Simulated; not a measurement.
**Effect of As on a Rh site (arrangement A) on Rh**

Start from a 12-atom supercell of Rh in the fcc (Cu type) structure (space group Fm-3m, No. 225; a = 3.8301 Å) at its relaxed geometry.

The change: one Rh atom is replaced by As, atoms relaxed at fixed cell, starting from a slightly rattled geometry.

The values are results of PBE/PAW, no SOC, not measurements. k-mesh 7×5×7 (Γ-centred); smearing 0.05 eV (Fermi–Dirac).

| quantity | base | changed | shift |
|---|---|---|---|
| pressure | 0.0 GPa | 1.6 GPa | +1.53 GPa |
| largest displacement of a host atom from its site in the perfect cell | – | 0.02 Å | – |
| mean distance from the defect site to its nearest host atoms | 2.71 Å | 2.71 Å | 0.00 Å |

Final structure:

```yaml
crystal:
  lattice:
    - [0.00000, 3.83006, 3.83006]
    - [3.83006, -3.83006, 3.83006]
    - [3.83006, 3.83006, 0.00000]
  atoms:
    - { symbol: As, position: [0.00240, 0.00141, 0.99892] }
    - { symbol: Rh, position: [0.00186, 0.00095, 0.49933] }
    - { symbol: Rh, position: [0.16843, 0.33449, 0.16543] }
    - { symbol: Rh, position: [0.16858, 0.33469, 0.66515] }
    - { symbol: Rh, position: [0.33495, 0.67058, 0.33225] }
    - { symbol: Rh, position: [0.33510, 0.66754, 0.83205] }
    - { symbol: Rh, position: [0.50170, 0.00102, 0.99884] }
    - { symbol: Rh, position: [0.50217, 0.00106, 0.49845] }
    - { symbol: Rh, position: [0.66822, 0.33465, 0.16545] }
    - { symbol: Rh, position: [0.66844, 0.33142, 0.66546] }
    - { symbol: Rh, position: [0.83496, 0.66751, 0.33224] }
    - { symbol: Rh, position: [0.83485, 0.66745, 0.83217] }
```

The cell is small, so the values are those of an ordered compound at a high defect concentration; dilute-limit values will differ. All final runs are without spin polarisation. The defect cell is not spin-polarised.
